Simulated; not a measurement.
**Effect of biaxial strain +0.83 %, plane normal [111], relaxed out of plane on BN**

Consider BN in the zinc blende structure (space group F-43m, No. 216; a = 3.625 Å). Axes: x, y, z lie along the cube axes.

Perturbation: biaxial strain +0.83 %, plane normal [111], relaxed out of plane (Cartesian); in-plane vectors clamped, the third vector and the atoms free.

The values are results of an electronic-structure code, PBE, PAW, cutoff 420 eV, spin-orbit coupling left out, not measurements. Γ-centred 16×16×16 mesh, Fermi–Dirac width 0.05 eV.

The volume per atom increases by 0.09 Å³, from 5.95 Å³ to 6.04 Å³ and the shortest interatomic distance hardly moves (1.570 Å against 1.568 Å). The energy goes up by 2.6 meV/atom and the pressure (mean of the normal stresses, compression positive) goes from zero to -5.45 GPa. The band gap drops by 0.046 eV, from 4.46 eV to 4.42 eV and the gap character is indirect, Γ → F. The smallest direct gap drops by 0.18 eV (8.79 eV → 8.61 eV) and the hole mass amounts to 0.25 mₑ out of plane, 1.3 mₑ in plane (at Γ). The valence-band top at Γ (three highest levels, from the VBM) changes from 0.00, 0.00, 0.00 eV to 0.00, -0.04, -0.04 eV and the out-of-plane strain is -0.13 %. The ratio −ε⊥/ε∥ is 0.16 and the mean in-plane stress (compression positive) amounts to -8.2 GPa.

Final structure (turned so that z lies along the plane normal):

```
CELL_PARAMETERS angstrom
      2.58431     0.00000     0.00000
      1.29216     2.23808     0.00000
      1.29216    -0.74603     2.08994
ATOMIC_POSITIONS crystal
  B  0.00008 0.99996 0.99989
  N  0.49992 0.25004 0.75011
```

Cost of the whole job for the changed cell (relaxation, final SCF and bands): around 14 core-seconds (rough).

Masses are band curvatures over ±0.01 Å⁻¹ around the edge. Whether these cells are dynamically stable was not tested. k-point labels follow each cell's own Brillouin zone.
